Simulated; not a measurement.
Consider the formation energy of InMo2N (P6₃/mmc) from the elements. Reaction: In (I4/mmm) + 2 Mo (bcc) + 1/2 N2 (gas) → InMo2N (P6₃/mmc). The sign is products less reactants. The value is per atom of the solid.

InMo2N (P6₃/mmc), 8 atoms in the cell; this is a structure built by hand that this text hasn't matched to a measured one; spin state with PBE: run without spin, k-point mesh 18×18×4 on the run's own vectors.
```xyz
8
Lattice="3.2252 0.0000 0.0000 -1.6126 2.7931 0.0000 0.0000 0.0000 13.3855" Properties=species:S:1:pos:R:3 pbc="T T T"
In     0.0000     1.8620    10.0392
In     1.6126     0.9310     3.3464
Mo     0.0000     1.8620     0.9971
Mo     1.6126     0.9310     7.6899
Mo     1.6126     0.9310    12.3884
Mo     0.0000     1.8620     5.6957
N      0.0000     0.0000     0.0000
N      0.0000     0.0000     6.6928
```

In (I4/mmm), 1 atom in the cell, k-point mesh 24×24×24 on the run's own vectors. Conventional cell: a = b = 3.4166 Å, c = 4.7175 Å, α = β = γ = 90.00°.

Mo (bcc, Im-3m), 1 atom in the cell; spin state with PBE: run without spin, k-point mesh 26×26×26 on the run's own vectors. Conventional cell: a = b = c = 3.1612 Å, α = β = γ = 90.00°.

An isolated N2 molecule (singlet) in a box of 11 × 11 × 13 Å.

Plane-wave PAW calculations with the program, its default PAW set, cutoff 420 eV. The structures are at rest with PBE. Neutral cells; Fermi-Dirac smearing of at most 0.10 eV in the solids, energies taken to zero width. A dispersion term (D3(BJ), or D4 for r2SCAN) was computed beside these levels and is taken off wherever the name lacks it. Nuclei at rest; no vibrational terms. Cells are local rest points, mostly with their start's symmetry. The runs are scalar-relativistic, without spin-orbit coupling. No Hubbard U is applied.

**Question.** Estimate the value that PBE returns for this input.

**Answer.** -0.01 eV/atom, for In (I4/mmm) + 2 Mo (bcc) + 1/2 N2 (gas) → InMo2N (P6₃/mmc).
